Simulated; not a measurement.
## A computed series for CsPbBr3: pressure series

The reference is CsPbBr3 in the cubic perovskite structure (space group Pm-3m, No. 221; a = 6.003 Å).

Cell and atoms are relaxed at each pressure.

Levels (PAW, earlier PAW set): PBE (420 eV, spin-orbit coupling left out); PBEsol (420 eV, scalar-relativistic without spin-orbit coupling).

The base cell above is that of PBE; each level relaxes its own structures.

| case | lattice parameter a, PBE | lattice parameter a, PBEsol |
|---|---|---|
| pressure −2 GPa | 6.323 Å | … |
| pressure −1 GPa | 6.129 Å | 5.976 Å |
| pressure 3 GPa | 5.765 Å | … |
| pressure 7 GPa | 5.572 Å | 5.491 Å |
| pressure 15 GPa | 5.333 Å | … |
| pressure 30 GPa | 5.075 Å | 5.025 Å |
| pressure 50 GPa | 4.863 Å | 4.821 Å |
| pressure 75 GPa | 4.688 Å | … |

What belongs in the blanks?


- pressure −2 GPa, lattice parameter a, PBEsol: 6.121 Å
- pressure 3 GPa, lattice parameter a, PBEsol: 5.665 Å
- pressure 15 GPa, lattice parameter a, PBEsol: 5.270 Å
- pressure 75 GPa, lattice parameter a, PBEsol: 4.655 Å

PBE lies above PBEsol in every row, by 0.033 Å to 0.201 Å. They put the cases in the same order.

The mesh was chosen for an insulator and is coarse for the gapless case. Load acts through the strain it causes; cell and atoms are relaxed under it. Stability against distortions was not tested. Competing high-pressure phases were not computed. The final runs are not spin-polarised. Many cubic perovskites are stable only at high temperature; tilts and polar distortions were not tested. This is not the structure that CsPbBr3 has at room temperature and ambient pressure.
